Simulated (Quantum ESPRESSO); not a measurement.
## Input and output of a self-consistent single point for AlNi (Cmm2, 2 atoms in the cell) (Quantum ESPRESSO)

Level of theory: PBEsol, PSlibrary PAW (PBE) pseudopotentials (plane waves; Quantum ESPRESSO).

This input was run:

```fortran
&control
    calculation = 'scf',
    outdir = './tmp/',
    pseudo_dir = './',
    tprnfor = .true.,
    tstress = .true.,
/
&system
    ibrav = 0,
    nat = 2,
    ntyp = 2,
    ecutwfc = 50,
    ecutrho = 300,
    occupations = 'smearing',
    smearing = 'gauss',
    degauss = 0.0073499,
    input_dft = 'pbesol',
/
&electrons
    conv_thr = 1.0d-9,
    mixing_beta = 0.7,
/
ATOMIC_SPECIES
Al    26.9815  Al.pbe-n-kjpaw_psl.1.0.0.UPF
Ni    58.6934  Ni.pbe-n-kjpaw_psl.1.0.0.UPF
CELL_PARAMETERS angstrom
   1.9328790000    -1.9473300000     0.0000000000
   1.9328790000     1.9473300000     0.0000000000
   0.0000000000     0.0000000000     3.0901320000
ATOMIC_POSITIONS crystal
Al    0.0000000000    0.0000000000    0.0161810000
Ni    0.5000000000    0.5000000000    0.5000000000
K_POINTS automatic
8 8 8  0 0 0
```

Output, abridged:

```
     file Al.pbe-n-kjpaw_psl.1.0.0.UPF: wavefunction(s)  3S 3P renormalized
     file Ni.pbe-n-kjpaw_psl.1.0.0.UPF: wavefunction(s)  4S 3D renormalized

     Message from routine setup:
     using ibrav=0 with symmetry is DISCOURAGED, use correct ibrav instead
     G-vector sticks info
     --------------------
     sticks:   dense  smooth     PW     G-vecs:    dense   smooth      PW
     Sum         645     425    137                13789     7499    1403

     bravais-lattice index     =            0
     lattice parameter (alat)  =       5.1849  a.u.
     unit-cell volume          =     156.9813 (a.u.)^3
     number of atoms/cell      =            2
     number of atomic types    =            2
     number of electrons       =        13.00
     number of Kohn-Sham states=           11
     kinetic-energy cutoff     =      50.0000  Ry
     charge density cutoff     =     300.0000  Ry
     scf convergence threshold =      1.0E-09
     mixing beta               =       0.7000
     number of iterations used =            8  plain     mixing
     Exchange-correlation= PBESOL
                           (   1   4  10   8   0   0   0)

     crystal axes: (cart. coord. in units of alat)
               a(1) = (   0.704468  -0.709735   0.000000 )
               a(2) = (   0.704468   0.709735   0.000000 )
               a(3) = (   0.000000   0.000000   1.126248 )

     reciprocal axes: (cart. coord. in units 2 pi/alat)
               b(1) = (  0.709755 -0.704488  0.000000 )
               b(2) = (  0.709755  0.704488 -0.000000 )
               b(3) = ( -0.000000  0.000000  0.887904 )

     ./Al.pbe-n-kjpaw_psl.1.0.0.UPF
     Pseudo is Projector augmented-wave + core cor, Zval =  3.0
     Shape of augmentation charge: PSQ
     Using radial grid of 1135 points,  6 beta functions with:
     Q(r) pseudized with 0 coefficients

     ./Ni.pbe-n-kjpaw_psl.1.0.0.UPF
     Pseudo is Projector augmented-wave + core cor, Zval = 10.0
     Shape of augmentation charge: PSQ
     Using radial grid of 1195 points,  6 beta functions with:
     Q(r) pseudized with 0 coefficients

     atomic species   valence    mass     pseudopotential
     Al                3.00    26.98150     Al( 1.00)
     Ni               10.00    58.69340     Ni( 1.00)

      4 Sym. Ops. (no inversion) found

   Cartesian axes

     site n.     atom                  positions (alat units)
         1        Al     tau(   1) = (   0.0000000   0.0000000   0.0182238  )
         2        Ni     tau(   2) = (   0.7044684   0.0000000   0.5631238  )

     number of k points=   105  Gaussian smearing, width (Ry)=  0.0073

     Number of k-points >= 100: set verbosity='high' to print them.

     Dense  grid:    13789 G-vectors     FFT dimensions: (  30,  30,  36)

     Smooth grid:     7499 G-vectors     FFT dimensions: (  24,  24,  27)

     Initial potential from superposition of free atoms

     starting charge      12.9975, renormalised to      13.0000

     Self-consistent Calculation

     iteration #  1     ecut=    50.00 Ry     beta= 0.70
     Davidson diagonalization with overlap
     ethr =  1.00E-02,  avg # of iterations =  5.0

     total energy              =    -221.68823624 Ry
     estimated scf accuracy    <       0.15703426 Ry

     iteration #  2     ecut=    50.00 Ry     beta= 0.70
     Davidson diagonalization with overlap
     ethr =  1.21E-03,  avg # of iterations =  3.3

     total energy              =    -221.50532864 Ry
     estimated scf accuracy    <       2.60202973 Ry

     iteration #  3     ecut=    50.00 Ry     beta= 0.70
     Davidson diagonalization with overlap
     ethr =  1.21E-03,  avg # of iterations =  2.3

     total energy              =    -221.79463147 Ry
     estimated scf accuracy    <       0.00056536 Ry

   [... 3 blocks of this kind left out ...]

     iteration #  7     ecut=    50.00 Ry     beta= 0.70
     Davidson diagonalization with overlap
     ethr =  4.79E-08,  avg # of iterations =  1.1

     total energy              =    -221.79623677 Ry
     estimated scf accuracy    <       0.00000005 Ry

     iteration #  8     ecut=    50.00 Ry     beta= 0.70
     Davidson diagonalization with overlap
     ethr =  3.86E-10,  avg # of iterations =  4.5

     End of self-consistent calculation

     Number of k-points >= 100: set verbosity='high' to print the bands.

     the Fermi energy is    12.2575 ev

!    total energy              =    -221.79623682 Ry
     estimated scf accuracy    <          6.1E-10 Ry
     smearing contrib. (-TS)   =      -0.00043611 Ry
     internal energy E=F+TS    =    -221.79580071 Ry

     The total energy is F=E-TS. E is the sum of the following terms:
     one-electron contribution =     -23.09281028 Ry
     hartree contribution      =      28.16739354 Ry
     xc contribution           =     -44.09413987 Ry
     ewald contribution        =     -66.11004433 Ry
     one-center paw contrib.   =    -116.66619976 Ry

     convergence has been achieved in   8 iterations

     Forces acting on atoms (cartesian axes, Ry/au):

     atom    1 type  1   force =     0.00000000    0.00000000   -0.01334036
     atom    2 type  2   force =     0.00000000    0.00000000    0.01334036

     Total force =     0.018866     Total SCF correction =     0.000020

          total   stress  (Ry/bohr**3)                   (kbar)     P=       20.27
   0.00032840   0.00000000   0.00000000           48.31        0.00        0.00
   0.00000000   0.00021069   0.00000000            0.00       30.99        0.00
   0.00000000   0.00000000  -0.00012569            0.00        0.00      -18.49

   JOB DONE.
```

The run converged in 8 iterations.

The starting cell comes from a database of computed structures (which also holds hypothetical and non-ambient phases and stackings), without a prior relaxation at this level. Its lattice was rescaled by up to half a per cent. One atom was moved a little off its site on purpose. Spin polarisation is off.

Cost on one core of a shared machine: roughly 30 s.
